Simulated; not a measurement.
Terminations of the (111) surface of germanium, measured from the surface 'H on every dangling bond'. Atoms come from or go to: B: alpha boron, Br: ½ Br2(g), Cl: ½ Cl2(g), F: ½ F2(g), Ge: germanium, H: ½ H2(g), S: ⅛ S8(g), Si: silicon. ΔE is the energy of forming the row's surface from that one (negative: more stable at these reservoirs); the vacuum level's shift is aligned on the shared bottom. No zero-point or thermal terms. These are constructed structures in small cells; real faces may alloy, dewet or reconstruct in larger ones, and not all known structures of the face are among them. Slabs of about 15 Å with all that they carry, Fermi-Dirac smearing of 0.025 eV. Bottom of the slabs: built like the top, H on every dangling bond, free. Relaxed from the named starts with such symmetry as they have, on meshes of like density; energies extrapolated to zero smearing; no spin-orbit coupling, no U. Spin-polarised runs, if any, are marked in brackets, and their order is one that fits the cell; the others ran without spin. Where a second, spin-polarised start was run, the lower counts. A dash marks a value that is undefined for that row (no clear gap, or no work function of a gapped slab) or was not read reliably on its mesh.

Level of theory: PBE (plane waves to 420 eV, PAW).

```csv
surface,atoms added per 1x1,ΔE per 1x1 (eV),shift of the vacuum level (eV),work function (eV)
"Si on the surface atoms and those under them, H on every dangling bond","-2 Ge, +2 Si",0.00,-0.07,–
"Si on all atoms bonded under the surface atoms, H on every dangling bond","-1 Ge, +1 Si",0.06,-0.02,–
"Si on all surface atoms, H on every dangling bond","-1 Ge, +1 Si",-0.06,-0.08,–
"Cl on a one-bond Ge at depth 0.0 Å, H on the other 3 dangling bonds","+0.25 Cl, -0.25 H",?,0.66,–
"B on one of 4 surface atoms (three bonds, no cap there), Cl on every dangling bond elsewhere","+0.25 B, +0.75 Cl, -0.25 Ge, -1 H",?,1.64,5.96
SH on every dangling bond,+1 S,?,0.70,–
Br on every dangling bond,"+1 Br, -1 H",-1.10,1.22,–
"Si on the surface atoms and those under them, no caps","-2 Ge, -1 H, +2 Si",1.09,0.18,4.56
F on every dangling bond,"+1 F, -1 H",-2.96,2.78,–
"Si on one of 4 surface atoms, H on every dangling bond","-0.25 Ge, +0.25 Si",-0.02,-0.02,–
"H on 3 of 4 dangling bonds, none on a one-bond Ge at depth 0.0 Å [spin, 0.9 μB a cell]",-0.25 H,0.18,0.12,4.52
"B on one of 4 atoms under the surface, Cl on every dangling bond [spin start, no net moment]","+0.25 B, +1 Cl, -0.25 Ge, -1 H",?,1.83,–
```

Q: What belongs in the gaps?

A: 
- Cl on a one-bond Ge at depth 0.0 Å, H on the other 3 dangling bonds, ΔE per 1x1 (eV): -0.38
- B on one of 4 surface atoms (three bonds, no cap there), Cl on every dangling bond elsewhere, ΔE per 1x1 (eV): -0.64
- SH on every dangling bond, ΔE per 1x1 (eV): -0.63
- B on one of 4 atoms under the surface, Cl on every dangling bond [spin start, no net moment], ΔE per 1x1 (eV): -1.12
